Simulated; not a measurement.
Here is the system:

Host crystal: wurtzite GaN, with a band gap (PBE, scalar-relativistic without spin-orbit coupling).

End structure of H on the 1x1 (10-10) surface of wurtzite GaN (cut with top plane Ga + N), one in a 1x1 cell, started at the site 'top N':

```yaml
crystal:
  lattice:
    - [3.21848, 0.00000, 0.00000]
    - [0.00000, 5.24310, 0.00000]
    - [0.00000, 0.00000, 28.50000]
  atoms:
    - { symbol: Ga, position: [0.50000, 0.02811, 0.34683] }
    - { symbol: N, position: [0.50000, 0.37330, 0.33765] }
    - { symbol: Ga, position: [0.00000, 0.49269, 0.36591] }
    - { symbol: N, position: [0.00000, 0.86834, 0.36879] }
    - { symbol: Ga, position: [0.00000, 0.00004, 0.43656] }
    - { symbol: N, position: [0.00000, 0.37432, 0.43473] }
    - { symbol: Ga, position: [0.50000, 0.49484, 0.46645] }
    - { symbol: N, position: [0.50000, 0.87236, 0.46737] }
    - { symbol: Ga, position: [0.50000, 0.99813, 0.53283] }
    - { symbol: N, position: [0.50000, 0.37397, 0.53237] }
    - { symbol: Ga, position: [0.00000, 0.49564, 0.56509] }
    - { symbol: N, position: [0.00000, 0.87303, 0.56543] }
    - { symbol: Ga, position: [0.00000, 0.00046, 0.63004] }
    - { symbol: N, position: [0.00000, 0.37282, 0.63062] }
    - { symbol: Ga, position: [0.50000, 0.48779, 0.66679] }
    - { symbol: N, position: [0.50000, 0.86944, 0.66178] }
    - { symbol: H, position: [0.50000, 0.94169, 0.69528] }
```

Set-up: 17 atoms, 9.3 Å thick at the start under the adsorbate (thin: gaps and levels are the slab's own); mesh 6x4x1; 0.01 eV smearing; dipole correction on; 8 atoms held, the rest relaxed; symmetry of the start imposed; spin-polarised, ending with about 0.2 μB a cell, a value that depends on the mesh; orders that need a larger cell were not tried, no spin-orbit, no U, no dispersion correction. The slab is metallic: its bands overlap in energy, and any small spacing of levels at the Fermi level comes from the mesh. At the end it is bonded to N. In PBE this state lies 0.04 eV over the lowest of the starts that converged ('hollow Ga').

A negative adsorption energy means that the adsorbate is more stable on the surface than in its reference.

**Question.** Predict the adsorption energy against ½ H2(g) from PBE run with an electronic-structure code.

**Answer.** -0.46 eV

**Question.** What change of the step from the bottom to the top vacuum level, against the clean slab does PBE give?

**Answer.** -0.32 eV

**Question.** What is the computed work function of the top face (PBE)?

**Answer.** 3.85 eV
